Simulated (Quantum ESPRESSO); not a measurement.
A self-consistent single point of KTaO₃ (Pm-3m, 5 atoms in the cell) with Quantum ESPRESSO.

Level of theory: PBEsol+U, PseudoDojo standard norm-conserving (PBESOL) pseudopotentials (plane waves; Quantum ESPRESSO).

```
CELL_PARAMETERS angstrom
      3.99488     0.00000     0.00000
      0.00000     3.99488     0.00000
      0.00000     0.00000     3.99488
ATOMIC_POSITIONS crystal
  K  0.50000 0.50000 0.50000
  Ta 0.00000 0.00000 0.00000
  O  0.00000 0.50000 0.00000
  O  0.50000 0.00000 0.00000
  O  0.00000 0.00000 0.50000
```

Reference input (self-consistent single point, DFT, PBEsol, plane waves, PseudoDojo standard norm-conserving (PBESOL) pseudopotentials): ecutwfc = 85 Ry; occupations = fixed; potentials = {K: K.upf, Ta: Ta.upf, O: O.upf}; K_POINTS = automatic 6 6 6 0 0 0; nbnd = 22; conv_thr = 1e-10 Ry; mixing_beta = 0.3. This run's input differs from it in these lines:

```diff
@@ -32,2 +32,4 @@
 6 6 6  0 0 0
+HUBBARD {ortho-atomic}
+U Ta-5d 3
```

Log, with long lists cut:

```
     Self-consistent Calculation

     iteration #  1     ecut=    85.00 Ry     beta= 0.30

     =================== HUBBARD OCCUPATIONS ===================
     ------------------------ ATOM    2 ------------------------
     Tr[ns(  2)] =   1.77680
     eigenvalues:
       0.136  0.136  0.136  0.240  0.240

     Number of occupied Hubbard levels =    1.7768

     total energy              =    -289.08374741 Ry
     estimated scf accuracy    <       1.74298093 Ry

     iteration #  2     ecut=    85.00 Ry     beta= 0.30

     total energy              =    -289.31879062 Ry
     estimated scf accuracy    <       0.09208562 Ry

     iteration #  3     ecut=    85.00 Ry     beta= 0.30

     total energy              =    -289.35036925 Ry
     estimated scf accuracy    <       0.05068942 Ry

   [... 13 blocks of this kind left out ...]

     iteration # 17     ecut=    85.00 Ry     beta= 0.30

     total energy              =    -289.36243391 Ry
     estimated scf accuracy    <          1.1E-09 Ry

     iteration # 18     ecut=    85.00 Ry     beta= 0.30
     End of self-consistent calculation

     =================== HUBBARD OCCUPATIONS ===================
     ------------------------ ATOM    2 ------------------------
     Tr[ns(  2)] =   2.88379
     eigenvalues:
       0.257  0.257  0.257  0.336  0.336

     Number of occupied Hubbard levels =    2.8838

     highest occupied, lowest unoccupied level (ev):     8.7023   11.1989

!    total energy              =    -289.36243391 Ry
     estimated scf accuracy    <          3.3E-13 Ry

     Hubbard energy            =       0.22458231 Ry

     convergence has been achieved in  18 iterations

     Forces acting on atoms (cartesian axes, Ry/au):

     atom    1 type  1   force =     0.00000000    0.00000000    0.00000000
   [... zero for the other atoms too ...]

     Total force =     0.000000     Total SCF correction =     0.000000

          total   stress  (Ry/bohr**3)                   (kbar)     P=      -18.28
  -0.00012428   0.00000000   0.00000000          -18.28        0.00        0.00
   0.00000000  -0.00012428   0.00000000            0.00      -18.28        0.00
   0.00000000   0.00000000  -0.00012428            0.00        0.00      -18.28

   JOB DONE.
```

The run converged in 18 iterations. Against the reference run the pressure goes from -2.64 to -1.83 GPa and the gap on the mesh goes from 2.136 to 2.497 eV.

The starting cell comes from a database of computed structures (which also holds hypothetical and non-ambient phases and stackings), without a prior relaxation at this level. Spin-orbit coupling is off. Spin polarisation is off. The U value is a test value, set here on the formally empty 5d shell of Ta⁵⁺.

Cost on one core of a shared machine: roughly 40 s.
